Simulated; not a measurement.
## OH on monolayer 1H MoS2, one in a 3x3 cell, started at the site 'top S'

Method: r2SCAN, at the PBE geometry and the start's symmetry (plane waves to 500 eV, PAW).

Set-up: 29 atoms; mesh 2x2x1; 0.01 eV smearing; dipole correction on; single point; no symmetry held, on the structure that PBE left; spin-polarised, ending with about 1.0 μB a cell; orders that need a larger cell were not tried, no spin-orbit, no U, no dispersion correction. The program's check for a lower electronic state was not made.

The adsorption energy against H2O(g) − ½ H2(g) at the same level is 2.53 eV and the change of the step from the bottom to the top vacuum level, against the clean slab is -0.12 eV. The height of the binding atom over the mean of the host atoms within 0.3 Å of the top one is 1.767 Å and the magnetic moment of the cell is 1.00 μB. The nearest host atoms of the binding atom comes out as S at 1.87 Å, S at 3.13 Å, S at 3.40 Å and the note is the adsorbate left its starting site by 0.6 Å.

A negative adsorption energy means that the adsorbate is more stable on the surface than in its reference.
